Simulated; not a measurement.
# cubic ZrO2 (0 0 1) on monoclinic HfO2 (1 0 0) (film strained to the substrate, faces as cut)

A periodic stack without vacuum, cubic ZrO2 (0 0 1) on monoclinic HfO2 (1 0 0) (film strained to the substrate, faces as cut): substrate slab Hf8O20, film O20Zr12, surface cells [[0, 1], [-1, 0]] and [[0, -1], [2, 1]], film strained by +1.9 and +4.6 %, faces O/O and Zr/Zr as cut (like faces can put a slab off its formula).

The start was prepared with a machine-learned potential, and the result is one local minimum, with the in-plane cell held and forces under 0.04 eV/Å; the film can end far from its bulk form.

Computed with PBE (plane waves to 420 eV, PAW). No spin–orbit coupling; the runs are not spin-polarised; PBE gaps are too small against experiment. Its k-point mesh 4×5×1, Fermi–Dirac width 0.05 eV.

| Quantity | Value |
|---|---|
| interface area | 27.9 Å² |
| period | 25.63 Å |
| gaps between the outermost planes at the two interfaces | 1.24 and 0.88 Å |
| Hf–Zr contacts across the interfaces within 1.22 times the sum of covalent radii | 16, mean 3.59 Å |
| O–Zr contacts across the interfaces within 1.22 times the sum of covalent radii | 14, mean 2.19 Å |

```xyz
60
Lattice="5.3484 -0.0013 -0.2099 -0.0004 5.2119 -0.0427 0.3255 -2.3950 25.6538" Properties=species:S:1:pos:R:3 pbc="T T T"
Hf     1.3764     2.6448     4.7508
Hf     4.8586     2.1825     1.8110
Hf     2.1846     0.0211     1.9336
Hf     4.0507    -0.3946     4.6708
O      2.2693     4.1186     3.6202
O      3.9619     0.7085     2.9098
O      1.2877     1.5128     3.0082
O      4.9435     3.3253     3.5218
O      3.3545     1.1208     0.4644
O      3.5398     3.6620     0.9443
O      0.8656     3.7394     1.0486
O      0.6804     1.0604     0.5698
Hf     0.7049     2.6400     9.8666
Hf     4.1901     2.2454     6.9421
Hf     1.5160     0.0425     7.0651
Hf     3.3792    -0.3059     9.7858
O      1.6703     4.0939     8.7009
O      3.2473     0.8211     8.0743
O      0.5731     1.4850     8.1738
O      4.3445     3.4334     8.6013
O      2.6860     1.1631     5.5955
O      2.8813     3.7107     6.0596
O      0.2071     3.7746     6.1640
O      0.0118     1.1022     5.7010
O      1.8476     0.9106    10.8209
O      2.3099     3.5046    11.0665
O      4.9842     4.0617    10.9569
O      4.5217     1.4394    10.7119
O      2.8247     4.2197    13.3590
O      5.1557     0.8679    13.5157
O      5.4989     3.3849    13.2610
O      2.4816     1.5287    13.6151
O      2.9092    -1.0211    18.3894
O      3.9872     1.5721    18.9198
O      5.5834    -1.7161    18.2901
O      1.3131     0.9131    19.0301
O      5.0014    -1.2993    15.8572
O      2.5942     1.1430    16.2610
O      2.3272    -1.4780    15.9636
O      5.2684     1.2969    16.1549
O      2.2858    -0.9237    23.5187
O      3.2614     1.6787    24.1299
O      4.9600    -1.7293    23.4203
O      0.5872     0.8920    24.2413
O      4.3483    -1.3233    20.9588
O      1.8654     1.2984    21.5197
O      1.6741    -1.3702    21.0641
O      4.5396     1.2278    21.4154
Zr     1.0569     2.3532    14.9445
Zr     3.7311     0.0649    14.8582
Zr     3.8371     2.5606    12.2530
Zr     1.1630    -0.1850    12.3804
Zr     0.3736     2.3408    20.1874
Zr     3.0479     0.1634    20.1003
Zr     3.8490     2.7364    17.2228
Zr     1.1750    -0.2790    17.3525
Zr    -0.3025     2.3763    25.3614
Zr     2.3718     0.2129    25.2742
Zr     3.1725     2.7964    22.3889
Zr     0.4985    -0.2541    22.5189
```
